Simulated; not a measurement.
Starting structure for the (10-1) surface of monoclinic ZrO2 in its 1x1 cell (cut with top plane O, bottom plane O), relaxed from an ideal cut (the real face may reconstruct), outermost plane spacing 0.28 Å in the ideal cut (one of several cuts of this face), with 2 O a cell over the bulk's ratio, from a spin-polarised start.

```
CELL_PARAMETERS angstrom
      5.24177     0.00000     0.00000
      0.00000     6.81788     0.00000
      0.00000     0.00000    28.50000
ATOMIC_POSITIONS crystal
  O  0.17374 0.95290 0.28261
  O  0.67374 0.78632 0.29256
  Zr 0.54378 0.49775 0.31368
  O  0.74325 0.20300 0.31952
  O  0.25675 0.27546 0.32646
  Zr 0.45622 0.98071 0.33230
  O  0.32626 0.69213 0.35341
  O  0.82626 0.52555 0.36337
  Zr 0.95622 0.23698 0.38449
  O  0.75675 0.94223 0.39033
  O  0.24325 0.01469 0.39726
  Zr 0.04378 0.71994 0.40310
  O  0.17374 0.43136 0.42422
  O  0.67374 0.26478 0.43417
  Zr 0.54378 0.97621 0.45529
  O  0.74325 0.68146 0.46113
  O  0.25675 0.75392 0.46806
  Zr 0.45622 0.45917 0.47391
  O  0.32626 0.17059 0.49502
  O  0.82626 0.00401 0.50498
  Zr 0.95622 0.71544 0.52609
  O  0.75675 0.42069 0.53194
  O  0.24325 0.49315 0.53887
  Zr 0.04378 0.19840 0.54471
  O  0.17374 0.90982 0.56583
  O  0.67374 0.74324 0.57578
  Zr 0.54378 0.45467 0.59690
  O  0.74325 0.15992 0.60274
  O  0.25675 0.23238 0.60967
  Zr 0.45622 0.93762 0.61551
  O  0.32626 0.64905 0.63663
  O  0.82626 0.48247 0.64659
  Zr 0.95622 0.19390 0.66770
  O  0.75675 0.89915 0.67354
  O  0.24325 0.97160 0.68048
  Zr 0.04378 0.67685 0.68632
  O  0.17374 0.38828 0.70744
  O  0.67374 0.22170 0.71739
```

Method: PBE (plane waves to 420 eV, PAW).

Set-up: 38 atoms, O26Zr12, 12.4 Å thick at the start; mesh 5x4x1; 0.025 eV smearing; dipole correction on; all atoms relaxed; start symmetry kept, larger cells not searched; spin-polarised from one start with parallel moments (other orders not tried), no spin-orbit, no U.

Task: Which atoms move most when this structure relaxes, how far, and what energy is gained?

Result: the energy falls by 2.05 eV. The run ends with a moment of 4.0 μB a cell. Moves over a fifth of the largest (Å, atoms counted from 1):

```csv
atom,Δx,Δy,Δz
O1,-0.01,-0.96,0.68
O38,-0.01,0.96,-0.68
O2,-0.52,-0.22,-0.17
O37,-0.52,0.22,0.17
O7,0.23,-0.15,0.40
O32,0.23,0.15,-0.40
```

Path of the relaxation:

```
step  E − E_final (eV)  largest force component (eV/Å)
----  ----------------  ------------------------------
1                2.047                           2.218
3                0.636                           0.419
5                0.486                           0.404
7                0.221                           0.443
8                0.092                           0.223
10               0.024                           0.168
13               0.002                           0.047
16               0.000                           0.017
```
